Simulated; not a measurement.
A structure of hexagonal La2O3 (0 0 1) on germanium (1 1 1) (film strained to the substrate, faces as cut) off equilibrium:

```xyz
16
Lattice="4.0700 0.0036 0.1692 -2.0343 3.5246 -0.2235 2.2479 -0.7320 24.6844" Properties=species:S:1:pos:R:3 pbc="T T T"
Ge     1.6923     2.0802     1.3722
Ge     0.6954     0.4243     3.0804
Ge     2.6511    -0.6405     4.2432
Ge     2.6481    -0.5315     6.7994
Ge     2.6096     1.8541     7.5523
Ge     2.4746     1.9688    10.0399
Ge     0.3836     0.8411    11.3323
Ge     0.3307     3.2340    12.5086
La     2.1434    -0.1023    17.6636
La     4.3174     0.9692    14.8186
O      2.2198     2.1699    15.7994
La     3.8214    -0.9843    24.2031
La     4.0471     1.1962    20.7468
O      1.9614     2.4147    21.7734
O      2.0462    -0.0130    19.9228
O      4.1581     1.0907    18.1326
```

All values below come from PBE (plane waves to 420 eV, PAW). No spin–orbit coupling; the runs are not spin-polarised. Its k-point mesh 7×7×1, Fermi–Dirac width 0.05 eV.

Q: What forces act on the atoms (eV/Å, in the order given), and what is the pressure?

A: 
```csv
atom,Fx,Fy,Fz
Ge1,0.017,0.026,0.012
Ge2,0.066,0.015,-0.100
Ge3,-0.030,-0.031,0.008
Ge4,0.001,0.005,-0.034
Ge5,0.008,0.002,0.031
Ge6,0.029,-0.021,0.013
Ge7,-0.020,0.007,-0.012
Ge8,-0.017,0.012,0.048
La9,-0.007,-0.003,-0.066
La10,0.008,-0.010,-0.147
O11,-0.014,0.014,0.125
La12,-0.068,-0.022,0.105
La13,-0.001,0.002,0.028
O14,0.021,0.000,-0.034
O15,-0.007,-0.001,0.024
O16,0.014,0.004,0.002
```

Pressure: -1.07 GPa.
